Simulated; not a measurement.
The reference is Ca in the fcc (Cu type) structure (space group Fm-3m, No. 225; relaxed with 0.1 eV smearing).

```yaml
crystal:
  lattice:
    - [0.00000, 2.78428, 2.78428]
    - [2.78428, 0.00000, 2.78428]
    - [2.78428, 2.78428, 0.00000]
  atoms:
    - { symbol: Ca, position: [0.00000, 0.00000, 0.00000] }
```

Cartesian axes are those of the cell as printed.

Level of theory: r2SCAN, no spin-orbit coupling, earlier PAW set.

Strains are applied to the cell and any free atomic positions relax; under biaxial strain the out-of-plane vector relaxes too.

One change was made to it. Results:

The shortest interatomic distance falls by 0.0343 Å to 3.903 Å; the energy rises by 0.9 meV/atom.

**Question.** Name the change that was made.
A) uniaxial strain ε_xx = +4.10 %
B) biaxial strain −2.03 %, plane normal [111], relaxed out of plane
C) uniaxial strain ε_zz = −3.55 %
D) isotropic strain −1.24 %
E) uniaxial strain ε_zz = −1.75 %

**Answer.** E, uniaxial strain ε_zz = −1.75 %. For comparison, the energy relative to the base in the other runs: uniaxial strain ε_zz = −3.55 % gives +3.8 meV/atom; isotropic strain −1.24 % gives +3.4 meV/atom; biaxial strain −2.03 %, plane normal [111], relaxed out of plane gives +5.3 meV/atom; uniaxial strain ε_xx = +4.10 % gives +5.1 meV/atom.

Stability against distortions was not tested.
